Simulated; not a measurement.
A 33-atom cell of O interstitial in fcc Ag, charge 0, off equilibrium (a step of a relaxation). Computed with PBE, PAW (plane waves to 420 eV). 6×6×6 shifted k-points, no spin polarisation. The relaxation began from host sites. No random moves were made, so the site's symmetry is held. Other starts of this defect can end lower.

```
33
Lattice="8.297 0.000 0.000 0.000 8.297 0.000 0.000 0.000 8.297" Properties=species:S:1:pos:R:3 pbc="T T T"
Ag     0.000     0.000     0.000
Ag     0.000     2.074     2.074
Ag     2.074     0.000     2.074
Ag     2.074     2.074     0.000
Ag     0.000     0.000     4.148
Ag     0.000     2.074     6.223
Ag     2.074     0.000     6.223
Ag     2.074     2.074     4.148
Ag     0.000     4.148     0.000
Ag     0.000     6.223     2.074
Ag     2.074     4.148     2.074
Ag     2.074     6.223     0.000
Ag     0.000     4.148     4.148
Ag     0.000     6.223     6.223
Ag     2.074     4.148     6.223
Ag     2.074     6.223     4.148
Ag     4.148     0.000     0.000
Ag     4.148     2.074     2.074
Ag     6.223     0.000     2.074
Ag     6.223     2.074     0.000
Ag     4.148     0.000     4.148
Ag     4.148     2.074     6.223
Ag     6.223     0.000     6.223
Ag     6.223     2.074     4.148
Ag     4.148     4.148     0.000
Ag     4.148     6.223     2.074
Ag     6.223     4.148     2.074
Ag     6.223     6.223     0.000
Ag     4.148     4.148     4.148
Ag     4.148     6.223     6.223
Ag     6.223     4.148     6.223
Ag     6.223     6.223     4.148
O      4.148     4.148     2.074
```

Q: Which atoms (counted from 1) feel the largest forces, and how much energy is released by the end of this relaxation?

A: 
| atom | Fx | Fy | Fz | size (eV/Å) |
|---|---|---|---|---|
| Ag11 | -2.72 | 0.00 | 0.00 | 2.72 |
| Ag26 | 0.00 | 2.72 | 0.00 | 2.72 |
| Ag27 | 2.72 | 0.00 | 0.00 | 2.72 |
| Ag29 | 0.00 | 0.00 | 2.72 | 2.72 |
| Ag25 | 0.00 | 0.00 | -2.72 | 2.72 |
| Ag18 | 0.00 | -2.72 | 0.00 | 2.72 |
Relaxation lowers the energy by 1.35 eV.
